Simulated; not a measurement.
Subject: the formation energy of Mo2SiC (P6₃/mmc) from the elements. Reaction: C (graphite) + Si (diamond) + 2 Mo (bcc) → Mo2SiC (P6₃/mmc). The sign is products less reactants. The value is per atom of the solid.

Mo2SiC (P6₃/mmc), 8 atoms in the cell; this is a structure built by hand that this text hasn't matched to a measured one; spin state with PBE: run without spin, k-point mesh 12×12×4 on the run's own vectors.
```
CELL_PARAMETERS angstrom
      3.06648     0.00000     0.00000
     -1.53324     2.65565     0.00000
      0.00000     0.00000    12.32497
ATOMIC_POSITIONS crystal
  Si 0.66667 0.33333 0.25000
  Si 0.33333 0.66667 0.75000
  Mo 0.66667 0.33333 0.90580
  Mo 0.33333 0.66667 0.09420
  Mo 0.33333 0.66667 0.40580
  Mo 0.66667 0.33333 0.59420
  C  0.00000 0.00000 0.00000
  C  0.00000 0.00000 0.50000
```

C (graphite, P6₃/mmc), 4 atoms in the cell, k-point mesh 18×18×6 on the run's own vectors. Conventional cell: a = b = 2.465 Å, c = 6.741 Å, α = β = 90.00°, γ = 120.00°.

Si (diamond, Fd-3m), 2 atoms in the cell, k-point mesh 10×10×10 on the run's own vectors. Conventional cell: a = b = c = 5.4210 Å, α = β = γ = 90.00°.

Mo (bcc, Im-3m), 1 atom in the cell; spin state with PBE: run without spin, k-point mesh 26×26×26 on the run's own vectors. Conventional cell: a = 3.1308 Å, b = 3.1308 Å, c = 3.1308 Å, α = 90.00°, β = 90.00°, γ = 90.00°.

All numbers come from an electronic-structure code, plane waves with PAW, its PAW set soft_1, cutoff 420 eV, 500 eV for r2SCAN. The structures are at rest with PBE+D3(BJ); other levels are single points on them. Neutral cells; Fermi-Dirac smearing of at most 0.10 eV in the solids, energies taken to zero width. The lattices are those relaxed with PBE+D3(BJ), so at other levels the solids can be strained, which adds to the spread. A dispersion term (D3(BJ), or D4 for r2SCAN) was computed beside these levels and is taken off wherever the name lacks it. Space groups of crystals are read within 0.01 Å. No zero-point or thermal terms. Cells are local rest points, mostly with their start's symmetry.

Problem. Give the value at the level r2SCAN+D4.

Solution. -0.12 eV/atom, for C (graphite) + Si (diamond) + 2 Mo (bcc) → Mo2SiC (P6₃/mmc).

Problem. List the value at the remaining levels and say how far they part.

Solution. 
```json
[
 {"Method": "PBE", "value (eV/atom)": "-0.13", "less r2SCAN+D4": "-0.01"},
 {"Method": "r2SCAN", "value (eV/atom)": "-0.10", "less r2SCAN+D4": "0.02"}
]
```

The levels shown span 0.03 eV/atom, from PBE (-0.13) to r2SCAN (-0.10).
